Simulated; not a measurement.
Cells marked so need not be the phases stable at ambient conditions, and some may be hypothetical.

The gap is the functional's own, uncorrected, and κ follows it; spin-orbit coupling is left out. Mid-gap values are interpolated between the computed energies.

A. LaBr₃ (P6_3/m, not sure to be the ambient phase, 8 atoms a cell, 31.7 Å³ an atom), along the normal of (001)
B. KNaLaTaO5 (P4/nmm, not sure to be the ambient phase, 18 atoms a cell, 15.9 Å³ an atom, -3 GPa at this level), along the normal of (100)
C. K₃ZnH₅ (I4/mcm, not sure to be the ambient phase, 18 atoms a cell, 16.7 Å³ an atom), along the normal of (101)
D. MgF2 (Pa-3, not sure to be the ambient phase, 12 atoms a cell, 10.5 Å³ an atom, -5 GPa at this level), along the normal of (001)

Problem. Order them by mid-gap decay constant of the slowest evanescent state (lowest first) at the level r2SCAN.

Solution. A (0.34 1/Å), C (0.38 1/Å), B (0.44 1/Å), D (0.52 1/Å)
